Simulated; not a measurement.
**GaP: biaxial strain +2.50 %, plane normal [111], relaxed out of plane**

Start from GaP in the zinc blende structure (space group F-43m, No. 216; a = 5.451 Å). Axes: x, y, z lie along the cube axes.

The change: biaxial strain +2.50 %, plane normal [111], relaxed out of plane (Cartesian); in-plane vectors clamped, the third vector and the atoms free.

Computed with DFT with r2SCAN, PAW potentials and a 500 eV plane-wave cutoff, scalar-relativistic without spin-orbit coupling. k-mesh 10×10×10 (Γ-centred); smearing 0.05 eV (Fermi–Dirac).

| quantity | base | changed | shift |
|---|---|---|---|
| volume per atom | 20.25 Å³ | 21.06 Å³ | +0.81 Å³ |
| space group | F-43m (No. 216) | R3m (No. 160) | – |
| energy relative to the base (free energy F) | 0 meV/atom | +16 meV/atom | +16 meV/atom |
| band gap | 1.85 eV | 1.42 eV | -0.43 eV |
| gap character | – | indirect, Γ → T | – |
| smallest direct gap | 2.36 eV | 1.81 eV | -0.55 eV |
| electron mass | 1.1 mₑ along k, 0.23 mₑ across (off the special points) | 1.7 mₑ along k, 0.13 mₑ across (at T) | – |
| hole mass | – | 0.093 mₑ out of plane, 0.79 mₑ in plane (at Γ) | – |
| valence-band top at Γ (three highest levels, from the VBM) | 0.00, 0.00, 0.00 eV | 0.00, -0.22, -0.22 eV | – |
| out-of-plane strain | – | -1.00 % | – |
| ratio −ε⊥/ε∥ | – | 0.40 | – |
| mean in-plane stress (compression positive) | – | -4.7 GPa | – |

Final structure (turned so that z lies along the plane normal):

```
CELL_PARAMETERS angstrom
      3.95102     0.00000     0.00000
      1.97551     3.42169     0.00000
      1.97551    -1.14056     3.11596
ATOMIC_POSITIONS crystal
  Ga 0.00287 0.99857 0.99570
  P  0.49713 0.25143 0.75430
```

Cost of the whole job for the changed cell (relaxation, final SCF and bands): about 40 core-seconds (a rough figure).

Effective masses come from finite differences of ±0.01 Å⁻¹. Along k means along the line from Γ to the band edge. Stability against distortions was not tested. k-point labels follow each cell's own Brillouin zone.
